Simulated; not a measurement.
**(Mo,W)N alloys, WC type start, 16-atom cells**

Cells and atoms relaxed. Order is of the mixed sites (0 random, negative unlike neighbours favoured); cells of high symmetry are ordered arrangements. Sheared cells and those that changed their type are left out. Enthalpies are against end members in the WC type type. The WC type type need not be the stable form of every end member, so that mixing against the stable forms can cost more.

Calculation: PBE (plane waves to 420 eV, PAW). Spin–orbit coupling is left out; the runs are not spin-polarised; with elements this heavy it can move edges by tenths of an eV.

```
site fractions         space group  order in the first shell  volume (Å³/atom)  mixing enthalpy (meV a site of the first mixed sublattice)
---------------------  -----------  ------------------------  ----------------  ----------------------------------------------------------
(1) Mo 0.125, W 0.875         Fmm2                     -0.14             10.32                                                         -15
(2) Mo 0.250, W 0.750           Cm                      0.00             10.31                                                         -26
(3) Mo 0.500, W 0.500           C2                      0.00             10.29                                                         -33
(4) Mo 0.500, W 0.500         Imm2                     -0.50             10.27                                                         -32
(5) Mo 0.500, W 0.500        P-6m2                     +0.50             10.29                                                         -39
(6) Mo 0.750, W 0.250         Imm2                      0.00             10.23                                                         -23
(7) Mo 0.875, W 0.125         Fmm2                     -0.14                 …                                                         -13
```

Problem. Some entries are withheld; supply them.

Solution. 
- (7) Mo 0.875, W 0.125, volume (Å³/atom): 10.20
